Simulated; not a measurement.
**Converging shifted k-point meshes: Ni3Si (P4mm, 4 atoms in the cell)**

```xyz
4
Lattice="3.5276 0.0000 0.0000 0.0000 3.5276 0.0000 0.0000 0.0000 3.5276" Properties=species:S:1:pos:R:3 pbc="T T T"
Si     0.0000     0.0000     0.0500
Ni     0.0000     1.7638     1.7638
Ni     1.7638     0.0000     1.7638
Ni     1.7638     1.7638     0.0000
```

Method of the run: PBE (plane waves, PAW).

Base settings: basis.ecutwfc = 420 eV; kpoints.mp_grid.grid = 9 9 9; hamiltonian.xc = pbe; hamiltonian.pseudopotentials = {kind: paw} (the program's default PAW files); scf.occupations.method = gaussian; scf.occupations.width = 0.1 eV.

In this ladder: kpoints.mp_grid.shift = 0.5 0.5 0.5.

Only quantities that move along the ladder and can be compared are tabulated.

The count of work is k-points × plane waves × bands × iterations; it is no time. Core times come from one kind of shared machine, to one figure; runs under 30 s give none.

The starting cell has typed, rounded lattice constants, without a prior relaxation at this level. Its lattice was rescaled by up to half a per cent. One atom was moved a little off its site on purpose. Spin polarisation is off. In the base run, with a pressure of about -4 GPa the cell is away from its equilibrium volume at this level. The program's pressure includes its estimate of the finite-basis (Pulay) stress.

Steps (kpoints.mp_grid.grid): 2 2 2; 3 3 3; 4 4 4; 5 5 5; 6 6 6; 7 7 7; 8 8 8; 9 9 9; 10 10 10; 11 11 11; 12 12 12; 13 13 13; 15 15 15; 18 18 18; 22 22 22; 28 28 28; 31 31 31.

Q: What is the coarsest kpoints.mp_grid.grid that holds the free energy within 0.5 meV/atom of the last step, with all finer ones?

A: 8 8 8, at 0.018 of the last step's count of work; the step before is off by 0.99 meV/atom.

Q: What is the coarsest kpoints.mp_grid.grid that holds the pressure within 0.2 GPa of the last step, with all finer ones?

A: 3 3 3, at 0.0032 of the last step's count of work; the step before is off by 6.2 GPa.

Q: What is the coarsest kpoints.mp_grid.grid that holds the forces within 0.02 eV/Å of the last step, with all finer ones?

A: 3 3 3, at 0.0032 of the last step's count of work; the step before is off by 0.057 eV/Å.

```tsv
kpoints.mp_grid.grid	free energy less the last step's (meV/atom)	pressure (GPa)	largest difference of a force vector from the last step's (eV/Å)	count of work / last	core time / last (rough)
2 2 2	151.04	2.64	0.057	0.00054	–
3 3 3	-13.09	-3.76	0.003	0.0032	–
4 4 4	12.25	-3.43	0.003	0.0028	–
5 5 5	1.49	-3.50	0.002	0.0083	–
6 6 6	-0.76	-3.61	0.002	0.0097	–
7 7 7	0.99	-3.55	0.001	0.018	–
8 8 8	-0.09	-3.58	0.000	0.018	–
9 9 9	-0.04	-3.59	0.001	0.034	–
10 10 10	0.05	-3.58	0.000	0.034	–
11 11 11	-0.08	-3.59	0.000	0.058	–
12 12 12	0.04	-3.59	0.000	0.058	–
13 13 13	0.00	-3.59	0.000	0.090	0.1
15 15 15	0.02	-3.59	0.000	0.13	0.2
18 18 18	0.00	-3.59	0.000	0.19	0.2
22 22 22	0.00	-3.59	0.000	0.33	0.4
28 28 28	0.00	-3.59	0.000	0.68	0.8
31 31 31	0.00	-3.59	0.000	1.0	1
```

Keys are those of the program.
